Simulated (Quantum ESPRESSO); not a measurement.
## Predicting one run from its neighbours: the energy against the cutoff, Cl (Cm, 4 atoms in the cell)

```
CELL_PARAMETERS angstrom
      2.24672    -3.12936     0.00000
      2.24672     3.12936     0.00000
      0.00000     0.00000     8.28478
ATOMIC_POSITIONS crystal
  Cl 0.87700 0.87700 0.90304
  Cl 0.62300 0.62300 0.39700
  Cl 0.37700 0.37700 0.60300
  Cl 0.12300 0.12300 0.10300
```

Level of theory: PBEsol, GBRV 1.5 ultrasoft (PBESOL) pseudopotentials (plane waves; Quantum ESPRESSO).

Base settings: ecutwfc = 40 Ry; ecutrho = 200 Ry; occupations = smearing; smearing = fermi-dirac; degauss = 0.000734986 Ry; potentials = {Cl: cl_pbesol_v1.4.uspp.F.UPF}; K_POINTS = automatic 3 3 1 0 0 0; conv_thr = 1e-10 Ry; mixing_beta = 0.4.

The last step of the ladder, which sets the zero, is ecutwfc = 96 Ry. The density cutoff ecutrho was raised along with ecutwfc, from 70 Ry at ecutwfc = 14 Ry to 480 Ry at 96 Ry, so the miss holds the effect of both cutoffs.

The starting cell has typed, rounded lattice constants, without a prior relaxation at this level. Its lattice was rescaled by up to half a per cent. One atom was moved a little off its site on purpose. The mesh is very coarse (it stands for a supercell whose shortest vector is 8 Å): a converged loop gives no converged values here.

An empirical form for the window shown: the miss falls exponentially with the largest wave vector, which goes as √cutoff: ln(ΔF) = a + b·√cutoff.

| ecutwfc | √cutoff (√Ry) | F less the last step's (meV/atom) | ln of it |
|---|---|---|---|
| 14 Ry | 3.742 | 714.47 | 6.572 |
| 16 Ry | 4.000 | 457.23 | 6.125 |
| 18 Ry | 4.243 | 287.22 | 5.660 |
| 20 Ry | 4.472 | ? | ? |
| 22 Ry | 4.690 | 113.39 | 4.731 |

**Question.** Fit the line to the 4 rows given and predict the withheld one.

**Answer.** Means: x̄ = 4.1688, ȳ = 5.7720. Σ(x − x̄)(y − ȳ) = -0.9519 and Σ(x − x̄)² = 0.4878, so b = -1.951 and a = ȳ − b·x̄ = 13.905; ΔF halves for each 0.36 in √cutoff. The largest residual of the fitted rows is 0.033. At x = 4.472 the line gives 5.180, that is 178 meV/atom. The run gave 181.91 meV/atom, a miss of 3.91 meV/atom (2 %). The table is a window of a longer ladder. The rows were chosen because the form fits them, the withheld one included, so this shows the method and is no test of the form.

Left out of this page: 10 runs of the series outside the window shown, repeating another row's setting, or not comparable.
